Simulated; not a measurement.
**ZrS2, response to strain**

Base system: ZrS$_{2}$ in the CdI2 type structure (space group P-3m1, No. 164; layered, stacked along the Cartesian z axis).

```xyz
3
Lattice="3.6348 0.0000 0.0000 -1.8174 3.1479 0.0000 0.0000 0.0000 5.7196" Properties=species:S:1:pos:R:3 pbc="T T T"
Zr     0.0000     0.0000     0.0000
S      0.0000     2.0986     1.4604
S      1.8174     1.0493     4.2592
```

Cartesian axes are those of the cell as printed.

Strains are applied to the cell and any free atomic positions relax.

All numbers come from PBE-D3(BJ) (plane waves to 420 eV, PAW, no spin-orbit coupling).

Notes on the quantities. energy relative to the base: free energy F.

```csv
case,energy relative to the base,band gap,volume per atom
base,0 meV/atom,0.66 eV,21.81 Å³
uniaxial strain ε_xx = −2.50 %,+6.1 meV/atom,0.49 eV,21.27 Å³
uniaxial strain ε_xx = −1.50 %,+2.2 meV/atom,0.56 eV,21.49 Å³
uniaxial strain ε_xx = −1.00 %,+1.0 meV/atom,0.59 eV,21.60 Å³
uniaxial strain ε_xx = +0.50 %,+0.2 meV/atom,0.67 eV,21.92 Å³
uniaxial strain ε_xx = +1.00 %,+0.9 meV/atom,0.69 eV,22.03 Å³
uniaxial strain ε_xx = +1.50 %,___,___,22.14 Å³
uniaxial strain ε_xx = +2.00 %,+3.6 meV/atom,0.72 eV,22.25 Å³
uniaxial strain ε_xx = +2.50 %,+5.6 meV/atom,0.73 eV,22.36 Å³
uniaxial strain ε_xx = +3.00 %,+7.9 meV/atom,0.74 eV,22.47 Å³
```

Task: Fill in the withheld entries from the trend.

Result: 
- uniaxial strain ε_xx = +1.50 %, energy relative to the base: +2.0 meV/atom
- uniaxial strain ε_xx = +1.50 %, band gap: 0.70 eV

Whether these cells are dynamically stable was not tested.

The program is an electronic-structure code.
